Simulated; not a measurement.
Starting structure for a constructed model of the (111) surface of silicon, (√3x√3)R30° Si adatom at T4 (bottom of the slab: 3 H on 3 bottom sites).

```xyz
28
Lattice="5.8018 3.3497 0.0000 -5.8018 3.3497 0.0000 0.0000 0.0000 29.5000" Properties=species:S:1:pos:R:3 pbc="T T T"
Si     0.0000     0.0000     9.5928
Si    -1.9339     3.3497     9.5928
Si     1.9339     3.3497     9.5928
Si    -3.8679     2.2331    10.3824
Si     0.0000     2.2331    10.3824
Si     3.8679     2.2331    10.3824
Si    -3.8679     2.2331    12.7509
Si     0.0000     2.2331    12.7509
Si     3.8679     2.2331    12.7509
Si    -1.9339     1.1166    13.5405
Si     1.9339     1.1166    13.5405
Si     0.0000     4.4662    13.5405
Si    -1.9339     1.1166    15.9091
Si     1.9339     1.1166    15.9091
Si     0.0000     4.4662    15.9091
Si     0.0000     0.0000    16.6986
Si    -1.9339     3.3497    16.6986
Si     1.9339     3.3497    16.6986
Si     0.0000     0.0000    19.0672
Si    -1.9339     3.3497    19.0672
Si     1.9339     3.3497    19.0672
Si    -3.8679     2.2331    19.8567
Si     0.0000     2.2331    19.8567
Si     3.8679     2.2331    19.8567
H      0.0000     0.0000     8.1128
H     -1.9339     3.3497     8.1128
H      1.9339     3.3497     8.1128
Si     0.0000     0.0000    21.3872
```

Level of theory: PBE (plane waves to 420 eV, PAW).

Model: 28-atom slab, 13.3 Å thick at the start with caps and adatoms (thin: gaps and levels are the slab's own), 5x5x1 mesh, Fermi-Dirac 0.025 eV, dipole correction, 6 atoms held, the rest relaxed; start symmetry kept, larger cells not searched; spin-polarised, no spin-orbit, no U. Held atoms (counted from 1): 1, 2, 3, 4, 5, 6.

**Question.** Which atoms move most when this structure relaxes, how far, and what energy is gained?

**Answer.** the energy falls by 0.84 eV. In PBE it is, or lies within 0.01 eV a 1x1 cell of, the lowest of the 2 structures of its composition computed so far; subsurface sites and larger cells were not tried. Moves over a fifth of the largest (Å, atoms counted from 1):

```tsv
atom	Δx	Δy	Δz
Si19	0.00	0.00	-0.41
Si16	0.00	0.00	-0.34
Si22	-0.17	0.10	-0.01
Si23	0.00	-0.19	-0.01
Si24	0.17	0.10	-0.01
Si20	0.00	0.00	0.18
Si21	0.00	0.00	0.18
Si17	0.00	0.00	0.12
Si18	0.00	0.00	0.12
```

Path of the relaxation:

```
step  E − E_final (eV)  largest force component (eV/Å)
----  ----------------  ------------------------------
1                0.837                           2.843
2                0.255                           1.192
3                0.023                           0.459
4                0.003                           0.121
5                0.000                           0.032
6                0.000                           0.008
```
